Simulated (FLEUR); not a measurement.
Worked example: self-consistent single point of AgCl (Fm-3m, 2 atoms in the cell) in FLEUR.

Level of theory: PBEsol, all-electron FLAPW (FLEUR), scalar-relativistic valence with spin-orbit coupling in second variation (FLEUR).

```
CELL_PARAMETERS angstrom
      0.00000     2.77266     2.77266
      2.77266     0.00000     2.77266
      2.77266     2.77266     0.00000
ATOMIC_POSITIONS crystal
  Ag 0.00000 0.00000 0.00000
  Cl 0.50000 0.50000 0.50000
```

Reference input (self-consistent single point, DFT, PBEsol, all-electron FLAPW (FLEUR), scalar-relativistic valence): Kmax = 4.2 1/bohr; GmaxXC = 14.7 1/bohr; xcFunctional = PBEs; jspins = 1; l_soc = F; mode = hist; fermiSmearingEnergy = 0.0001 Htr; mesh (inpgen div1-3) = 10 10 10; inpgen gamma flag = true; Gmax = 14.7 1/bohr; numbands = 0; maxIterBroyd = 15. This run's input differs from it in these lines:

```diff
@@ -16,2 +16,3 @@
 &kpt div1=10 div2=10 div3=10 gamma=t /
+&soc 0.0 0.0 /
 &end /
@@ -29,5 +30,5 @@
       <magnetism jspins="1"/>
-      <soc l_soc="F" theta="0.0" phi="0.0" spav="F"/>
+      <soc l_soc="T" theta="0.0" phi="0.0" spav="F"/>
       <expertModes spex="0" secvar="F"/>
-      <geometryOptimization l_f="T" forcealpha="1.0" forcemix="BFGS" epsdisp="0.00001" epsforce="0.00001"/>
+      <geometryOptimization l_f="F" forcealpha="1.0" forcemix="BFGS" epsdisp="0.00001" epsforce="0.00001"/>
       <ldaU l_linMix="F" mixParam="0.05" spinf="1.0"/>
```

Output (repeated stretches shortened):

```
 Iteration:     1   Distance:       4.94425221 me/bohr^3
 Iteration:     2   Distance:       4.35260963 me/bohr^3
 Iteration:     3   Distance:       2.51737509 me/bohr^3
 Iteration:     4   Distance:       1.22370555 me/bohr^3
 Iteration:     5   Distance:       0.87611444 me/bohr^3
   [... 6 lines left out ...]
 Iteration:    12   Distance:       0.00034254 me/bohr^3
 Iteration:    13   Distance:       0.00004363 me/bohr^3
 Iteration:    14   Distance:       0.00001017 me/bohr^3
 Iteration:    15   Distance:       0.00000205 me/bohr^3
 Run finished successfully
 Stop message:
   all done

[file out, last iteration]
             iter=     15
[...]
          total density-effective poten   -9.4656843664E+03
          total charge density-energy d   -1.7443554719E+02
 Updated energy parameters for spin:           1
[...]
 fermi energy and band-weighting factors:
   [... 7 lines left out ...]

[...]
FERMIE:
          first approx. to ef    (T=0)  :   0.152897 htr   (energy of the highest occ. eigenvalue)
          number of occ. states  (T=0)  :       3456
          first approx. to seigv (T=0)  : -21.414702 htr
          sum of weights of occ. states :  24.000000
          sum of semicore charge        :   0.000000 e
FERHIS:  Fermi-Energy by histogram:
          bandgap                     :   0.026322 htr
   [... lines left out ...]
          charge neutrality (T=0)     :   0.000000    (zero if the highest occ. eigenvalue is "entirely" occupied)
 Direct bandgap for spin            1 :   0.10826426135505957       Htr
 ---->    free energy=                     -5775.6411591652 htr
   [... lines left out ...]
 TOTAL FORCE FOR ATOM TYPE=  2  X=  5.240   Y=  5.240   Z=  5.240
                       FX_TOT= 0.000000 FY_TOT= 0.000000 FZ_TOT= 0.000000
No new postions, force convergence required= 0.00001; max force distance= 0.00000
---->    distance of charge densities for spin  1                 it=   15:     0.000002 me/bohr**3
GENERALIZED ANDERSON MIXING: alpha=   0.05000 History-length=0
     ******* it= 15  is completed********
```

The run converged in 15 iterations. Against the reference run the gap on the mesh goes from 0.754 to 0.716 eV.

The starting cell comes from a database of computed structures (which also holds hypothetical and non-ambient phases and stackings), without a prior relaxation at this level. Values depend on the basis (sphere radii, cutoffs, local orbitals), which need not be converged.

Cost on one core of a shared machine: roughly 90 s.
